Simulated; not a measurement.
# CuAu: response to strain

Consider CuAu (space group P4/mmm, No. 123; relaxed with 0.1 eV smearing).

```xyz
2
Lattice="2.8694 0.0000 0.0000 0.0000 2.8694 0.0000 0.0000 0.0000 3.6452" Properties=species:S:1:pos:R:3 pbc="T T T"
Cu     0.0000     0.0000     0.0000
Au     1.4347     1.4347     1.8226
```

Cartesian axes are those of the cell as printed.

Strains are applied to the cell and any free atomic positions relax.

All numbers come from PBE (plane waves to 420 eV, PAW, scalar-relativistic without spin-orbit coupling).

Notes on the quantities. energy relative to the base: free energy F; pressure: mean of the normal stresses, compression positive.

```tsv
variant	energy relative to the base	shortest interatomic distance	pressure
base	0 meV/atom	2.727 Å	0.0 GPa
tensor shear ε_xz = +0.86 %	+0.8 meV/atom	2.711 Å	0.0 GPa
tensor shear ε_xz = +1.14 %	___	___	0.1 GPa
tensor shear ε_xz = +0.57 %	+0.4 meV/atom	2.716 Å	0.0 GPa
tensor shear ε_xz = +0.29 %	+0.1 meV/atom	2.722 Å	0.0 GPa
tensor shear ε_xz = +1.71 %	+3.2 meV/atom	2.695 Å	0.2 GPa
tensor shear ε_xz = +2.00 %	+4.4 meV/atom	2.689 Å	0.3 GPa
tensor shear ε_xz = +1.43 %	+2.2 meV/atom	2.700 Å	0.1 GPa
```

**Question.** Some entries are withheld; estimate them.

**Answer.** 
- tensor shear ε_xz = +1.14 %, energy relative to the base: +1.4 meV/atom
- tensor shear ε_xz = +1.14 %, shortest interatomic distance: 2.706 Å

Whether these cells are dynamically stable was not tested. All final runs are without spin polarisation.

The program is a quantum-chemistry and plane-wave code.
